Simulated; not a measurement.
By hand: formation energy of CoC16 (Cm) from the elements

We look at the formation energy of CoC16 (Cm) from the elements. Reaction: Co (hcp) + 16 C (graphite) → CoC16 (Cm). A negative value means that the right-hand side lies lower. The value is per atom of the solid.

CoC16 (Cm), 17 atoms in the cell; this is a structure built by hand that this text hasn't matched to a measured one; spin state with PBE: net moment 1.2 μB a cell. Conventional cell: a = 8.583 Å, b = 4.954 Å, c = 6.962 Å, α = γ = 90.00°, β = 101.51°.

Co (hcp, P6₃/mmc), 2 atoms in the cell; spin state with PBE: parallel moments, net moment 3.2 μB a cell.

Setting: static, neutral cells (PAW) whose structures rest at the PBE+D3(BJ) level. The program runs with its default PAW set. Other levels take these structures. The lattices are those relaxed with PBE+D3(BJ), so at other levels the solids can be strained, which adds to the spread. Larger cells are relaxed on a coarser mesh till forces fall under 0.03 eV/Å, which some starts already meet. Spin states are those reached from the starting moments, not proven ground states. Where moments are parallel, another order may lie lower. The state moves with the level: CoC16 (Cm) has a net moment of 1.4 μB with r2SCAN+D4 and 1.2 μB with PBE; Co (hcp) has a net moment of 3.5 μB with r2SCAN+D4 and 3.2 μB with PBE.

Total energies of the cells in eV, at zero smearing width. They compare only within one column; the weights balance every element.

```json
[
 {"cell": "CoC16 (Cm)", "atoms": "17", "weight": "+2", "r2SCAN+D4": "-9156.86429", "RPBE": "-9163.79290"},
 {"cell": "Co (hcp)", "atoms": "2", "weight": "−1", "r2SCAN+D4": "-10263.35220", "RPBE": "-10262.03176"},
 {"cell": "C (graphite)", "atoms": "4", "weight": "−8", "r2SCAN+D4": "-1006.96431", "RPBE": "-1008.87576"}
]
```

r2SCAN+D4: 2 × (-9156.86429) − (-10263.35220) − 8 × (-1006.96431) = 5.338 eV; dividing by 34 atoms gives 0.16 eV/atom.

RPBE: 2 × (-9163.79290) − (-10262.03176) − 8 × (-1008.87576) = 5.452 eV; dividing by 34 atoms gives 0.16 eV/atom.

What follows from the r2SCAN+D4 value: A formula unit of CoC16 has 17 atoms, so it forms with 0.1570 × 17 = 2.669 eV, or 257.5 kJ/mol at 96.485 kJ/mol per eV.
